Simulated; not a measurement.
We look at the energy of one form of C over another. The value is E(A) − E(B), in meV per atom.

A: C (hypothetical sp3 framework with three-membered rings, not a diamond polytype, P6₃/mmc), 6 atoms in the cell, k-point mesh 14×12×12 on the run's own vectors.
```
CELL_PARAMETERS angstrom
      0.00000     0.00000     2.52366
      4.43911     0.00000     0.00000
     -2.21956     3.84438     0.00000
ATOMIC_POSITIONS crystal
  C  0.25000 0.44798 0.89596
  C  0.25000 0.10404 0.55202
  C  0.25000 0.44798 0.55202
  C  0.75000 0.55202 0.10404
  C  0.75000 0.89596 0.44798
  C  0.75000 0.55202 0.44798
```

B: C (graphite, P6₃/mmc), 4 atoms in the cell, k-point mesh 18×18×6 on the run's own vectors.
```yaml
crystal:
  lattice:
    - [2.46501, 0.00000, 0.00000]
    - [-1.23251, 2.13476, 0.00000]
    - [0.00000, 0.00000, 6.74110]
  atoms:
    - { symbol: C, position: [0.00000, 0.00000, 0.25000] }
    - { symbol: C, position: [0.00000, 0.00000, 0.75000] }
    - { symbol: C, position: [0.33333, 0.66667, 0.25000] }
    - { symbol: C, position: [0.66667, 0.33333, 0.75000] }
```

All numbers come from an electronic-structure code, plane waves with PAW, its PAW set soft_1, cutoff 420 eV, 500 eV for r2SCAN. The structures are at rest with PBE+D3(BJ); other levels are single points on them. Neutral cells; Fermi-Dirac smearing of at most 0.05 eV in the solids, energies taken to zero width. The lattices are those relaxed with PBE+D3(BJ), so at other levels the solids can be strained, which adds to the spread. A dispersion term (D3(BJ), or D4 for r2SCAN) was computed beside these levels and is taken off wherever the name lacks it. No zero-point or thermal terms. The structures are the rest points that the relaxations reached, not proven lowest. No phonons were computed, so the higher form may be unstable once its symmetry is let go.

Task: What is the computed value (r2SCAN+D4)?

Result: 431 meV/atom for A less B, so C (graphite, P6₃/mmc) (B) lies lower.

Task: How does the value move with the functional?

Result: 
```tsv
Level	value (meV/atom)	less r2SCAN+D4
PBE	403	-28
PBE+D3(BJ)	411	-20
r2SCAN	427	-4
```

The levels span 28 meV/atom, from PBE (403) to r2SCAN+D4 (431).
